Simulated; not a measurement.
**Band gap of ZrO2 (Pca2₁, No. 29) at several levels of theory**

No measured value is used here.

```csv
level (code),value (eV)
PBE,3.88
PBEsol,(withheld)
r²SCAN,4.38
HSE06,(withheld)
PBE0,6.25
r²SCAN0,6.63
```

**Question.** What belongs in the gaps?

**Answer.** 
- PBEsol, value (eV): 3.81
- HSE06, value (eV): 5.49

Computed values are for a static lattice. Levels without +SOC have no spin–orbit coupling; where heavier elements are present it shifts gaps, mostly down, and can invert bands.  Values are at the measured cell. Cutoffs and k meshes differ between the levels. The program's density-functional and Hartree–Fock values are scalar-relativistic unless marked +SOC, with PAW data made under PBE.
